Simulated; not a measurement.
Consider Al₂Cu (space group I4/mcm, No. 140; a = 6.0062 Å, c = 4.7905 Å). Axes: x, y, z lie along a, b, c of the conventional cell.

The values are results of an electronic-structure code, r2SCAN, PAW, cutoff 500 eV, no spin-orbit coupling, earlier PAW set, not measurements.

Before the change:

The shortest interatomic distance is 2.395 Å.

Modification: compressive biaxial strain of 1.52 % in the plane normal to [001], as in epitaxy on a mismatched substrate; the out-of-plane cell vector and the atoms relax.

Estimate the effect on the shortest interatomic distance and energy relative to the base.

The shortest interatomic distance goes up by 0.0374 Å to 2.433 Å; the energy rises by 4.7 meV/atom.

A biaxial case was relaxed in a doubled cell and then solved in the primitive one. Without a gap, meshes like the base's 12×12×12 leave anisotropic stresses uncertain by several tenths of a GPa, and small strain energies with them. No phonon test of stability was made. All final runs are without spin polarisation.
